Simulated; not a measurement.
The reference is ZrN in the rock salt structure (space group Fm-3m, No. 225; a = 4.586 Å).

The values are results of Kohn–Sham DFT with the r2SCAN functional, run with PAW and 500 eV plane waves, no SOC, not measurements.

For the base:

| Quantity | Value |
|---|---|
| Lattice parameter a | 4.586 Å |

The change: every Zr is replaced by Y, then cell and atoms are relaxed.

Tabulated Pauling electronegativity and covalent radius: Zr 1.33, 1.75 Å; Y 1.22, 1.90 Å.

### Question
How does this affect the electron mass and lattice parameter a?

### Answer
The electron mass comes out as 1.3 mₑ along k, 0.15 mₑ across (at X); the lattice parameter a grows by 0.3095 Å to 4.896 Å.

The levels and masses belong to the bands next to the band gap. Effective masses come from finite differences of ±0.01 Å⁻¹. Along k means along the line from Γ to the band edge. Whether these cells are dynamically stable was not tested. All final runs are without spin polarisation. An odd electron count without spin: ZrN.
